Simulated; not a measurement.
Molecular dynamics of Ta, 300 K

System: Ta (bcc), cell Ta54, started from the crystal, held near 10 GPa [in the run: it stayed crystalline; mean temperature 288 K (target 300 K); density 17.10 g/cm³, volume -2 % from the start crystal's].

These are PBE (plane waves, PAW) values and carry that method's errors.

```
Quantity                                                            Value
-----------------  ------------------------------------------------------
number of atoms                                                        54
time step                                  4.0 fs; target pressure 10 GPa
sampled time       5.6 ps (NVE); in preparation the cell's shape was held
plane-wave cutoff                                                  420 eV
k-points                                       one point, (1/4, 1/4, 1/4)
Fermi-Dirac width                                                0.086 eV
spin                                not polarised; no spin-orbit coupling
```

```json
{
  "mean_temperature": "288 K",
  "mean_pressure": "9.92 GPa",
  "volume_per_atom": "17.6 Å³",
  "density": "17.10 g/cm³",
  "first peak of g(r)": "2.83 Å, height 8.2",
  "first minimum of g(r)": "near 4.0 Å (within a stretch where g is nil)",
  "coordination of Ta (bonds up to Ta-Ta 3.98 Å)": "14.00 (14-fold 100 %)",
  "Ta-Ta-Ta angle": "mean 97°, spread 36°, most frequent near 56°",
  "state": "no diffusion is seen within 5.6 ps, and the crystal keeps its order",
  "mean vibrational (phonon) frequency": "3.9 THz",
  "list of vibrational (phonon) peaks (above a quarter of the tallest; of peaks within two resolution widths the taller alone)": "3.2, 4.5 THz (resolution 0.5 THz)"
}
```

Preparation at the same level, by Langevin dynamics: warm 0.16 ps, from 600 K down to 300 K; settle 1.34 ps at 300 K, volume free; hold 0.24 ps at 300 K. The single k-point off the zone centre breaks the cell's symmetry and adds a spurious shear stress. A crystal that survives a few picoseconds in a small periodic cell needn't be the stable phase at this temperature. On the run's last frame a denser k-mesh moved the forces by 0.063 eV/Å rms, the static pressure by -0.62 GPa and the free energy by 11 meV/atom, which is about how far such values are converged. Warnings of the run: stress scf threshold loose, symmetry auto disabled.

The run lasts picoseconds, in a cell of about a nanometre.
